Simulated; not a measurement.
# fcc Al (1 1 0) on alpha cristobalite (1 0 0), one O vacancy in the substrate at each interface (film strained to the substrate, faces as cut)

A periodic stack without vacuum, fcc Al (1 1 0) on alpha cristobalite (1 0 0), one O vacancy in the substrate at each interface (film strained to the substrate, faces as cut): substrate slab Si12O20, film Al24, surface cells [[0, 1], [-1, 0]] and [[-1, 2], [-1, -1]], film strained by +1.4 and +2.7 %, faces OSi/OSi and Al/Al as cut (like faces can put a slab off its formula).

The start was prepared with a machine-learned potential, and the result is one local minimum, with the in-plane cell held and forces under 0.04 eV/Å; the film can end far from its bulk form.

Computed with PBE (plane waves to 420 eV, PAW). No spin–orbit coupling; the runs are not spin-polarised; PBE gaps are too small against experiment. Its k-point mesh 4×5×1, Fermi–Dirac width 0.05 eV.

interface area: 36.1 Å²
period: 26.26 Å
gaps between the outermost planes at the two interfaces: 1.98 and 1.59 Å
Al–Si contacts across the interfaces within 1.22 times the sum of covalent radii: 8, mean 2.57 Å

```xyz
56
Lattice="7.0956 0.0018 0.2150 0.0009 5.0825 -0.0763 2.5797 -2.0981 26.3808" Properties=species:S:1:pos:R:3 pbc="T T T"
Si     5.1396     3.8288     3.5364
Si     2.0238     1.4198     0.8466
Si     3.4021     1.2601     3.5280
Si     6.7977     3.2265     0.9770
O      6.0229     4.0513     2.1829
O      4.0001     2.7293     3.1813
O      2.7733     0.6832     2.1327
O      4.5210     0.1911     4.0371
O      5.9643     3.2414     4.8038
O      0.8286     2.3171     1.5906
O      2.3330     1.4790     4.7244
Si     5.0189     3.8000     8.6243
Si     1.5127     0.9395     6.0105
Si     3.2417     1.2666     8.6111
Si     6.8597     3.4857     6.1312
O      6.0100     4.0970     7.3773
O      3.9872     2.6359     8.1624
O      2.4394     0.7073     7.3225
O      4.2716     0.1057     9.1010
O      0.9081     4.5706     5.5445
O      5.8057     3.2581     9.9438
O      0.3769     2.0480     6.3746
O      2.2665     1.6490     9.8549
Si     4.9195     3.7359    13.8138
Si     1.3586     1.1853    11.1134
Si     2.9177     1.3181    13.7883
Si     6.6561     3.7324    11.2416
O      5.7045     4.2612    12.4637
O      3.9322     2.5213    13.2758
O      2.2521     0.7210    12.4043
O      0.4935    -0.1055    10.6451
O      7.5215     2.4529    11.7735
Al     3.7955     2.5812    17.0966
Al     6.1535     0.8254    17.1434
Al     8.5429    -0.7457    17.2325
Al     3.8467     0.0135    15.8229
Al     6.2514     3.3314    15.9005
Al     8.5304     1.7853    15.9776
Al     8.4150    -0.7519    20.1079
Al     3.6924     2.6300    19.9389
Al     6.0668     0.9316    20.0120
Al     8.4664     1.7843    18.7427
Al     3.7396     0.0645    18.6267
Al     6.1071     3.4342    18.6511
Al     5.9678     0.9609    22.8258
Al     8.3166    -0.6822    22.9229
Al     3.5948     2.6815    22.7688
Al     6.0154    -1.5903    21.5215
Al     8.3615     1.8237    21.5411
Al     3.6408     0.1162    21.3973
Al     3.5042     2.7322    25.5502
Al     5.8559     0.9245    25.5998
Al     8.2477    -0.5453    25.7053
Al     3.5446     0.1657    24.1763
Al     5.9574    -1.5866    24.3589
Al     8.2356     1.9153    24.3760
```
